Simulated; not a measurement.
Start from SnO2 (space group P4_2/nmc, No. 137; a = 3.558 Å, c = 5.403 Å; a hypothetical phase, not in the database extracts checked; a three-dimensional network of the tetragonal-zirconia type).

The change: cell and atoms relaxed at a pressure of 10 GPa.

Levels (PAW): PBEsol (420 eV, no spin-orbit coupling); PBEsol+SOC (420 eV, with spin-orbit coupling).

The geometry is relaxed with PBEsol.

| Quantity | Value |
|---|---|
| PBEsol pressure | 9.99 GPa |
| PBEsol lowest conduction level above the VBM at special points | Γ 1.24 eV; Z 3.84 eV; X 4.93 eV; R 5.28 eV |
| PBEsol gap character | indirect, M → Γ |

With PBEsol+SOC at the same geometry, the pressure decreases by 0.06 GPa to 9.93 GPa; the lowest conduction level above the VBM at special points goes from Γ 1.24 eV; Z 3.84 eV; X 4.93 eV; R 5.28 eV to Γ 1.25 eV; Z 3.85 eV; X 4.93 eV; R 5.28 eV; the gap character remains indirect, M → Γ.

Single points use the geometry relaxed with PBEsol. The spin-orbit shifts are approximate. Load acts through the strain it causes; cell and atoms are relaxed under it. Stability against distortions was not tested. No other phases were tried under pressure. No dispersion term is included in the PBEsol runs.
